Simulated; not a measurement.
## Worked energetics: C(100)-2x1:H

System: C(100)-2x1:H, 6 layers in a 10.1 x 7.5 Å surface cell, sampled on 1x2x1. Method: PBE-D3(BJ) (plane waves to 420 eV, PAW). The slab states were run without spin polarisation. Static barriers from climbing-image NEB or a saddle search; ends from one prepared geometry each; cell and mesh not converged. A partial Hessian shows a single imaginary mode at the top, within the atoms moved.

Consider this step: SiF4 exchanges a ligand with a surface C-H group and HF forms.

The adsorption energy of SiF4 at the start, against the free SiF4 and the surface before it arrives, is -0.20 eV.

Total energies of the cell in eV (only differences have meaning):

```
state               energy (eV)
------------------  -----------
start                -22320.975
top of the barrier   -22317.739
end                  -22319.566
```

**Question.** Work out the barrier, the reaction energy, the back barrier, whether reaction or desorption wins, the rate at 523 K and the temperature at which it reaches one per second, for an assumed prefactor of 1e13 per second.

**Answer.** Barrier = -22317.739 - (-22320.975) = 3.24 eV. Reaction energy = -22319.566 - (-22320.975) = +1.41 eV. Back barrier = -22317.739 - (-22319.566) = 1.83 eV.
Against the free SiF4 and the slab the top lies at adsorption energy + barrier = -0.20 + 3.24 = +3.04 eV, above the separated reactants, so on energy alone an adsorbed molecule leaves more readily than it reacts.
With equal prefactors, reaction over desorption at 523 K = exp((0.20 - 3.24) / 0.0451) = about 10^-29.3; desorption usually has the larger prefactor, which lowers this ratio.
With an assumed prefactor of 1e13 per second, the rate at 523 K (kT = 0.0451 eV) is 1e13 x exp(-3.24 / 0.0451) = about 10^-18.2 per second, and it reaches one per second at T = 3.24 / (8.617e-5 x ln 1e13) = about 1260 K. This rate is for a molecule that stays adsorbed; most leave first. A hydrogen atom moves in this step, so zero-point energy and tunnelling, left out here, usually make it faster, above all at low temperature.
